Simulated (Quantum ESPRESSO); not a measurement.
Density of states of CaGaSiH (P3m1, 4 atoms in the cell).

```
CELL_PARAMETERS angstrom
      4.09110     0.00000     0.00000
     -2.04555     3.54300     0.00000
      0.00000     0.00000     4.76280
ATOMIC_POSITIONS crystal
  H  0.00000 0.00000 0.92500
  Si 0.66667 0.33333 0.43370
  Ga 0.00000 0.00000 0.55680
  Ca 0.33333 0.66667 0.00000
```

Level of theory: PBEsol, PseudoDojo standard norm-conserving (PBESOL) pseudopotentials (plane waves; Quantum ESPRESSO).

SCF settings: ecutwfc = 80 Ry; occupations = smearing; smearing = fd; degauss = 0.0073499 Ry; potentials = {H: H.upf, Si: Si.upf, Ga: Ga.upf, Ca: Ca.upf}; K_POINTS = automatic 5 5 4 0 0 0; conv_thr = 1e-10 Ry; mixing_beta = 0.7. Keys of the DOS step: nscf.calculation = nscf; nscf.verbosity = high; nscf.occupations = tetrahedra_opt; nscf.nbnd = 22; nscf.startingwfc = random; nscf.diago_thr_init = 1e-06; nscf.K_POINTS = automatic 10 10 8 0 0 0; dos.x.fildos = dos.dat; dos.x.Emin = -15 eV; dos.x.Emax = 30 eV; dos.x.DeltaE = 0.1 eV.

The starting cell comes from a database of published, mostly measured structures (it also holds non-ambient and calculated ones), without a prior relaxation at this level.

Total DOS (both spins), as means of the tabulated values in each energy bin; the zero is the program's Fermi level or highest filled level, and the curve is cut to this window:

| E (eV) | states/eV/cell |
|---|---|
| -7.75 | 0.10 |
| -7.25 | 0.78 |
| -6.75 | 1.13 |
| -6.25 | 1.28 |
| -5.75 | 0.56 |
| -5.25 | 0.30 |
| -4.75 | 0.86 |
| -4.25 | 1.02 |
| -3.75 | 1.33 |
| -3.25 | 1.17 |
| -2.75 | 1.05 |
| -2.25 | 1.59 |
| -1.75 | 2.08 |
| -1.25 | 2.63 |
| -0.75 | 0.55 |
| -0.25 | 0.08 |
| 0.25 | 0.19 |
| 0.75 | 0.85 |
| 1.25 | 1.88 |
| 1.75 | 2.24 |

The gap on the 10 10 8 mesh of the DOS step is 0.16 eV.
